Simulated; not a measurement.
Bond-angle distributions (per cent of the angles at each element, bins of 10°) of a relaxed model of amorphous Si26O36C8 at 2.27 g/cm³. Calculation: PBE, scalar-relativistic without spin-orbit coupling (plane waves to 420 eV, PAW).

A CHGNet melt-quench gave the starting glass, which DFT then relaxed. O atoms were pushed apart under 1.9 Å during the dynamics, to hinder bonds among them. The hot cell started wider than the set density and was brought back towards it in steps. It is the lowest in DFT energy of 2 quenches. It is a model cell: composition and starting density were chosen by hand, and all elements were melted together. No dispersion term was used. A short ab initio anneal came between quench and relaxation. Its density started from a set value of 2.43 and ended at 2.27 g/cm³. Cooling (nominally 200 K/ps over its main leg) ran many orders faster than in experiment, which tends to leave more defects and strain. A cell of this size samples the disorder only roughly. The volume was free in the relaxation, at fixed shape. Stress components on the final sampling reach 1.8 GPa. On a 2×2×2 Γ-centred mesh force components of up to 0.20 eV/Å stay, since the relaxation ran on the zone centre alone.

Cut-offs for bonds: Si-Si 2.60 Å, Si-O 1.92 Å, Si-C 2.19 Å, O-O 1.58 Å, O-C 1.70 Å, C-C 1.78 Å. Two cations that share two anions don't count as bonded, nor two that share one unless they lie closer than Si-Si 2.38 Å, Si-C 2.00 Å, C-C 1.63 Å.

```json
[
 {"angle (°)": "50-60", "at Si": "1", "at O": "0", "at C": "0"},
 {"angle (°)": "60-70", "at Si": "0", "at O": "0", "at C": "6"},
 {"angle (°)": "70-80", "at Si": "0", "at O": "0", "at C": "0"},
 {"angle (°)": "80-90", "at Si": "1", "at O": "0", "at C": "0"},
 {"angle (°)": "90-100", "at Si": "6", "at O": "0", "at C": "9"},
 {"angle (°)": "100-110", "at Si": "51", "at O": "3", "at C": "9"},
 {"angle (°)": "110-120", "at Si": "36", "at O": "3", "at C": "48"},
 {"angle (°)": "120-130", "at Si": "5", "at O": "11", "at C": "12"},
 {"angle (°)": "130-140", "at Si": "1", "at O": "40", "at C": "12"},
 {"angle (°)": "140-150", "at Si": "0", "at O": "23", "at C": "0"},
 {"angle (°)": "150-160", "at Si": "0", "at O": "17", "at C": "3"},
 {"angle (°)": "160-170", "at Si": "0", "at O": "3", "at C": "0"},
 {"angle (°)": "170-180", "at Si": "0", "at O": "0", "at C": "0"}
]
```

They go with these counts of neighbours within the cut-offs, cation contacts included: Si mean 3.5, most often 4; O mean 2.0, most often 2; C mean 3.4, most often 3.
